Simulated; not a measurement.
**Be on the Mg site in rock-salt MgO**

Method: PBE, PAW (plane waves to 420 eV). The supercell holds 64 host sites (2×2×2 repeats of the unit cell), with a 2×2×2 shifted k-point sampling for the final energies. Site at the start: the Mg site. Energies of charged states are corrected for periodic images (point charge plus alignment at distant sites). Dielectric constants: PBE linear response of the host. Host gap at this level: 4.46 eV. Finite-size and sampling errors can reach tenths of an eV here. The semilocal functional narrows the gap, so deep levels can fall outside it. Spin–orbit coupling is left out. Each state is the lowest found from its start.

Formation energies E_f are given with the Fermi level at the valence-band maximum. Chemical conditions: Mg-rich (Δμ(Mg) = 0.00 eV, Δμ(Be) = 0.000 eV, bounded by MgBe13 (Fm-3c); only phases computed here count, gases as isolated molecules at 0 K). Reference phases: Be: hcp Be, Mg: hcp Mg.

```
charge         moment (μB)  point group  largest move off a lattice site (Å)  image correction with alignment (eV)  E_f, Mg-rich (eV)
------  ------------------  -----------  -----------------------------------  ------------------------------------  -----------------
+1*                    1.0            –                                 0.65                                     –                  –
0       not spin-polarised          C3v                                 0.63                                  0.01               1.52
−1*             fractional            –                                 0.62                                     –                  –
```

* At this level the carrier isn't localised at the defect: at charge +1 holes occupy the valence band; at charge −1 electrons occupy the conduction band. Such a state is shallow or no state of the defect, and this cell gives it no level.

Point groups are those of the whole cell at tolerances of 0.03 and 0.1 Å ("near" where only the looser one holds); none is given for unsettled states.

Flagged in the runs: a strain field that reaches the edge of the cell.

All states together cost about 50 core-minutes (a rough figure).
